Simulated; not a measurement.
# GaP (R3m): band-edge transport data

Input:

```
GaP
1.0
    0.14126     2.83299     2.83299
    2.83299     0.14126     2.83299
    2.83299     2.83299     0.14126
Ga P
1 1
Direct
  0.00248   0.00248   0.00248
  0.24752   0.24752   0.24752
```

The numbers are results of r2SCAN with spin-orbit coupling, rigid bands (plane waves, PAW), not measurements. Condition of this run: uniaxial stress along [111] of -9.8 GPa (compression positive) (the target of the relaxation). Geometry: cell and atoms relaxed with PBEsol, then loaded as said.

The band gap comes out as 1.41 eV. The electron conductivity mass (300 K, dilute) is 0.26 mₑ, the hole conductivity mass (300 K, dilute) is 0.43 mₑ and the effective density of states N_c (300 K) is 2.7e19 cm⁻³. The effective density of states N_v (300 K) is 1.1e19 cm⁻³ and the density-of-states mass, electrons is 1.05 mₑ. The density-of-states mass, holes is 0.57 mₑ and the Seebeck coefficient, n-type 1e19 cm⁻³, 300 K comes out as -343 μV/K. The best n-type power factor at 300 K for τ = 10 fs (along the Cartesian x axis, equal to y and z, not along the stress axis [111], where the conductivity is higher; densities from 1e16 to 1e21 cm⁻³ tried, whether or not they can be reached) comes out as 29 μW/(cm·K²) at 3e20 cm⁻³, the Seebeck coefficient, p-type 1e19 cm⁻³, 300 K comes out as 279 μV/K and the best p-type power factor at 300 K for τ = 10 fs (again along x; densities from 1e16 to 1e21 cm⁻³ tried, whether or not they can be reached) comes out as 9.4 μW/(cm·K²) at 1e20 cm⁻³.

Rigid bands; masses and Seebeck coefficients take one relaxation time τ for all states and one kind of carrier; polarons and phonon drag are left out. Geometry: cell and atoms relaxed with PBEsol.
